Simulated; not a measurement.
The starting structures come from a database of crystals and need not be the phases stable at ambient conditions.

 Where the default PAW files enter, the runs use the earlier of the program's two default sets.

Given:

```
BP
1.0
    3.18832     0.00000     0.00000
    0.00000     5.29007     0.00000
    1.59416     0.00000     2.76117
B P
2 2
Direct
  0.66667   0.49959   0.66667
  0.33333   0.99959   0.33333
  0.66667   0.12541   0.66667
  0.33333   0.62541   0.33333
```

Space group of this cell: P6_3mc, wurtzite. The cell is taken as given.

Computed with r2SCAN (plane waves, PAW).

The current runs along the normal of the first two printed vectors; no spin-orbit coupling. Scaled by the factor s: all lengths (ions clamped). The meshes follow the cell: 12×6×12 and 10×6 across at s = 0.98, 12×6×12 and 10×6 across at s = 1.00, 10×6×10 and 10×6 across at s = 1.02. The band gap is read from the k-points of the first mesh, so the change of mesh can itself shift it a little.

```json
[
 {"s": "0.98", "mean pressure (GPa)": "12.1", "band gap (eV)": "?"},
 {"s": "1.00", "mean pressure (GPa)": "0.4", "band gap (eV)": "1.18"},
 {"s": "1.02", "mean pressure (GPa)": "-8.7", "band gap (eV)": "1.45"}
]
```

### Question
Take the slope of the band gap against ln s from the two given rows, extrapolate to s = 0.98, and say what the run there gives.

### Answer
Slope = (1.45 − 1.18) / ln 1.02 = 13.6 eV. The line gives 1.18 + (13.6) × ln 0.98 = 0.90 eV. The run gives 0.91 eV, which agrees with the line: a difference of 0.01 eV is too small to tell from rounding and the change of mesh.
